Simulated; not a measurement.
Results of r²SCAN-D4 (plane waves, PAW) for SiO₂ (within 0.1 Å of C222₁, No. 20, 12 atoms in the cell; start mp-972808; a measured phase of this formula has another space group).

Numerical settings: plane-wave cutoff 500 eV, 10×6×10 k mesh (along the axes of the cell as run), gaussian smearing 0.02 eV, scalar-relativistic PAW data made under PBE.

Cell (relaxed at this level):

O2Si is taken in the monoclinic space group P2₁ (No. 4), Pearson symbol mP12. Cell: a = 4.8649 Å, b = 8.1098 Å, c = 5.0214 Å, α = γ = 90.00°, β = 118.95°. Si1 on 2a is coordinated by 4 O at 1.601–1.614 Å (tetrahedral). Si2 on 2a is coordinated by 4 O at 1.601–1.615 Å (tetrahedral). O1 on 2a is surrounded by 2 Si at 1.612–1.615 Å (bent). O2 on 2a has 2 Si at 1.601 Å (linear). O3 on 2a has 2 Si at 1.612–1.614 Å (bent). O4 on 2a is coordinated by 2 Si at 1.613 Å (bent). (Neighbours: up to the widest gap in distance over summed covalent radii, below 1.35, at either atom.)

Problem. What does this level give for the band gap?

Solution. 
* **band gap**: 6.39 eV (on the SCF k mesh)

Computed values are for the static lattice.

The result took about 26 core-minutes (a rough figure).

A start named mp-… is a Materials Project structure, which need not be a measured phase.
